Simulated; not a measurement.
In a bare Ti wire along [11-20], 7 atoms a period, spin-degenerate bands cross the Fermi level 5 times between Γ and the zone edge.

Computed with PBE (plane waves to 420 eV, PAW). Mesh 1×1×22. No spin polarisation, so a magnetic state wasn't tested. Isolated but for its images some 11 Å away. An idealised model, cut from the bulk lattice. Only distortions within the start's symmetry and period were free.

Problem. What are the conductance and the two-terminal resistance of a perfect, endless piece?

Solution. Each crossing on the half of the zone with k > 0 has a partner at −k, so it gives one mode in each direction. Counting spin there are 10 modes, each carrying e²/h = 38.74 μS. G = 10 × 38.74 = 387.4 μS and R = 1/G = 2.58 kΩ, whatever the length. Scattering by phonons, roughness and contacts can only raise R.
